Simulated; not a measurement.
Start from InHO$_{2}$ (space group Pmn2_1, No. 31; a = 3.2918 Å, b = 4.5634 Å, c = 5.2942 Å).

One thing is altered: cell and atoms relaxed at a pressure of 7.5 GPa.

Levels (PAW): PBEsol (420 eV, spin-orbit coupling left out); PBEsol+SOC (420 eV, spin-orbit coupling included).

The geometry is relaxed with PBEsol.

| Property | Value |
|---|---|
| PBEsol valence-band top at Γ | 0.00, -0.06, -0.08 eV |
| PBEsol lowest conduction level above the VBM at special points | Γ 2.26 eV; Y 4.97 eV; Z 5.15 eV; T 6.13 eV |
| PBEsol gap character | direct at Γ |

With PBEsol+SOC at the same geometry, the valence-band top at Γ (three highest Kramers pairs, from the VBM) becomes 0.00, -0.06, -0.09 eV (PBEsol: 0.00, -0.06, -0.08 eV); the lowest conduction level above the VBM at special points stays Γ 2.26 eV; Y 4.97 eV; Z 5.15 eV; T 6.13 eV; the gap character remains direct at Γ.

Single points use the geometry relaxed with PBEsol. Differences between runs with and without spin-orbit coupling are approximate. Load acts through the strain it causes; cell and atoms are relaxed under it. No phonon test of stability was made. No other phases were tried under pressure.
